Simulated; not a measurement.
**CsSnI3, response to strain**

The reference is CsSnI3 in the cubic perovskite structure (space group Pm-3m, No. 221; a = 6.2712 Å). Axes: x, y, z lie along the cube axes.

Strains are applied to the cell and any free atomic positions relax; under biaxial strain the out-of-plane vector relaxes too.

The values are results of PBE, PAW, 420 eV (spin-orbit coupling left out), earlier PAW set, not measurements.

Notes on the quantities. pressure: mean of the normal stresses, compression positive.

```csv
variant,pressure,space group,band gap,volume per atom
base,1.1 kbar,Pm-3m (No. 221),0.45 eV,49.33 Å³
"biaxial strain +1.25 %, plane normal [110], relaxed out of plane",-1.7 kbar,Cmmm (No. 65),0.49 eV,50.25 Å³
isotropic strain +5.36 %,-16.3 kbar,Pm-3m (No. 221),1.00 eV,57.69 Å³
uniaxial strain ε_yy = +2.47 %,-2.4 kbar,P4/mmm (No. 123),0.45 eV,50.55 Å³
```

Spin-orbit coupling, missing from the scalar runs, can matter with I. Stability against distortions was not tested. Many cubic perovskites are stable only at high temperature; tilts and polar distortions were not tested.
